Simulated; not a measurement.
This concerns the energy of one form of GaN over another. The value is E(A) − E(B), in meV per atom.

A: GaN (rock salt, Fm-3m), 2 atoms in the cell; this is a cell whose start was taken from, or built on, an entry of a structure database, and that this text hasn't matched to a measured one, k-point mesh 14×14×14 on the run's own vectors.
```xyz
2
Lattice="0.0000 2.1343 2.1343 2.1343 0.0000 2.1343 2.1343 2.1343 0.0000" Properties=species:S:1:pos:R:3 pbc="T T T"
Ga     0.0000     0.0000     0.0000
N      2.1343     2.1343     2.1343
```

B: GaN (wurtzite, P6₃mc), 4 atoms in the cell, k-point mesh 12×12×8 on the run's own vectors.
```
CELL_PARAMETERS angstrom
      3.21864     0.00000     0.00000
     -1.60932     2.78742     0.00000
      0.00000     0.00000     5.24349
ATOMIC_POSITIONS crystal
  Ga 0.66667 0.33333 0.49912
  Ga 0.33333 0.66667 0.99912
  N  0.66667 0.33333 0.87588
  N  0.33333 0.66667 0.37588
```

Plane-wave PAW calculations with the program, its PAW set soft_1, cutoff 420 eV. The structures are at rest with PBE; other levels are single points on them. HSE06 runs on coarser k-point meshes, mended by the PBE difference between the two meshes. Neutral cells; Fermi-Dirac smearing of at most 0.05 eV in the solids, energies taken to zero width. The lattices are those relaxed with PBE, so at other levels the solids can be strained, which adds to the spread. A dispersion term (D3(BJ), or D4 for r2SCAN) was computed beside these levels and is taken off wherever the name lacks it. Space groups of crystals are read within 0.01 Å. No zero-point or thermal terms. No phonons were computed, so the higher form may be unstable once its symmetry is let go.

Q: Predict the value from HSE06.

A: 481 meV/atom for A less B, so GaN (wurtzite, P6₃mc) (B) lies lower.

Q: List the value at the remaining levels and say how far they part.

A: 
```
Method  value (meV/atom)  less HSE06
------  ----------------  ----------
PBE                  478          -3
```

The levels shown span only 3 meV/atom, too little to tell them apart.
